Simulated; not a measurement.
## MgSe: stress against strain

MgSe (rock salt, Fm-3m, 20.888 Å³/atom at rest, cube axes along x, y and z) under a strain ε along a cube axis (axis z), the other axes held. PBE in a plane-wave DFT program (PAW, default set), 420 eV, 10×10×10 Γ-centred mesh, Fermi-Dirac smearing 0.05 eV; ions are relaxed within the symmetry of each cell. Stress is positive for a compressed cell.

Here s stands for strain and y for stress zz.

| strain (%) | stress zz (GPa) |
|---|---|
| -3.00 | ? |
| -1.50 | 1.88 |
| -1.00 | 1.22 |
| -0.50 | 0.59 |
| 0.00 | 0.01 |
| 0.50 | -0.55 |
| 1.00 | -1.07 |
| 1.50 | -1.56 |

The 7 complete rows are fitted with a straight line, y against s. Means: s 0, y 0.074. About the means, the sum of products is -8.0200 and the sum of squares of s is 7.0000; the slope is their ratio. Least squares gives y = 0.074 - 1.1457·s. Residuals (row less fit): 0.087, 0.000, -0.057, -0.064, -0.051, 0.002, 0.085; standard error 0.070 (degrees of freedom: 5). The slope gives the elastic constant C11 = 115 ± 3 GPa.

Question: Estimate the missing y (s = -3.00); what did the run itself give?

Answer: y = 0.074 - 1.1457 × (-3.0) = 3.511 GPa. The calculation gives 4.11 GPa, 0.599 GPa above the prediction (10.6 % of the range of y once this row is included). The row lies outside the fitted rows, so this is an extrapolation. From the scatter of the fitted rows alone, a prediction at this place has a standard error of 0.110 GPa, so the miss is 5.4 times that.

One order more, fitted to all 13 runs of the series, follows each within 0.02, so the miss is the next term of a smooth law. Rows are the converged runs of the series near zero and its far end; series whose fitted rows scatter by over a few per cent of the range, as at a crossing or softening among them, aren't shown in this form. Most that stay on the fit to the last digits aren't either.
